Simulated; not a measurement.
The parent structure is InN in the wurtzite structure (space group P6_3mc, No. 186; a = 3.581 Å, c = 5.788 Å).

Modification: a hydrostatic pressure of 22.5 GPa.

Levels (PAW): PBE (420 eV, spin-orbit coupling left out); r2SCAN (500 eV, spin-orbit coupling left out); HSE06 (420 eV, without spin-orbit coupling); PBE+SOC (420 eV, spin-orbit coupling included).

One geometry, relaxed with PBE, under each level:

The valence-band top lists the three highest levels at Γ (Kramers pairs under SOC), from the VBM.

```json
[
 {"level": "PBE", "band gap": "0.11 eV", "lowest conduction level above the VBM at special points": "Γ 0.11 eV; A 2.67 eV; L 3.68 eV; M 4.29 eV", "valence-band top at Γ": "0.00, 0.00, -0.07 eV", "electron mass": "–", "pressure": "22.50 GPa"},
 {"level": "r2SCAN", "band gap": "0.38 eV", "lowest conduction level above the VBM at special points": "Γ 0.38 eV; A 3.04 eV; L 4.10 eV; M 4.75 eV", "valence-band top at Γ": "–", "electron mass": "0.048 mₑ (at Γ)", "pressure": "18.71 GPa"},
 {"level": "HSE06", "band gap": "(withheld)", "lowest conduction level above the VBM at special points": "(withheld)", "valence-band top at Γ": "–", "electron mass": "–", "pressure": "–"},
 {"level": "PBE+SOC", "band gap": "0.10 eV", "lowest conduction level above the VBM at special points": "Γ 0.10 eV; A 2.66 eV; L 3.67 eV; M 4.28 eV", "valence-band top at Γ": "0.00, -0.01, -0.08 eV", "electron mass": "–", "pressure": "22.38 GPa"}
]
```

Give the withheld HSE06 results.


- HSE06, band gap: 1.09 eV
- HSE06, lowest conduction level above the VBM at special points: Γ 1.09 eV; A 3.81 eV; L 4.80 eV

Single points use the geometry relaxed with PBE. Their cutoffs differ, which shifts pressures a little. The spin-orbit shifts are approximate. Load acts through the strain it causes; cell and atoms are relaxed under it. Effective masses come from finite differences of ±0.01 Å⁻¹. Whether these cells are dynamically stable was not tested. Tetrahedral semiconductors of this kind turn to denser phases somewhere between about 1 and 50 GPa; those were not computed, so compressed cells here can lie past the real transition. The runs without spin-orbit coupling are not spin-polarised. The zero or small gap of InN can change with the level of theory.
